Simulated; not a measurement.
SiH3 on the 1x1 (0001) surface of hexagonal WC (cut with top plane W), one in a 2x2 cell, energies for each (29.6 Å²). Energies are against SiH4(g) − ½ H2(g), without zero-point or thermal terms; each row is named by its start.

Host crystal: hexagonal WC, a metal or without a clear band gap (PBE).

All values below come from PBE (plane waves to 420 eV, PAW).

Set-up: 32 atoms, 8.4 Å thick at the start under the adsorbate (thin: gaps and levels are the slab's own); mesh 6x6x1; 0.1 eV smearing; dipole correction on; 12 atoms held, the rest relaxed; each run with such symmetry as its start has; spin where the adsorbate may keep a moment, no spin-orbit, no U, no dispersion correction.

A negative adsorption energy means that the adsorbate is more stable on the surface than in its reference. Starts that drift may end in the same place. Heights count from the host atoms within 0.3 Å of the top one.

| starting site | E_ads (eV) | height (Å) | nearest host atom (Å) | bonded to | Δ work function (eV) | lateral drift (Å) | moment (μB) |
|---|---|---|---|---|---|---|---|
| top W | -0.03 | 2.66 | W 2.64 | W | 0.75 | 0.0 | 0.0 |
| over C at depth 1.4 Å | -1.82 | 1.88 | W 2.54 | 3 W | -1.14 | 0.0 | – |
| hollow W-W-W | -1.76 | 1.90 | W 2.55 | 3 W | -0.98 | 0.0 | – |
| bridge W-W (span 2.9 Å) | -2.18 | 1.90 | W 2.51 | 3 W | -0.57 | 0.8 | – |
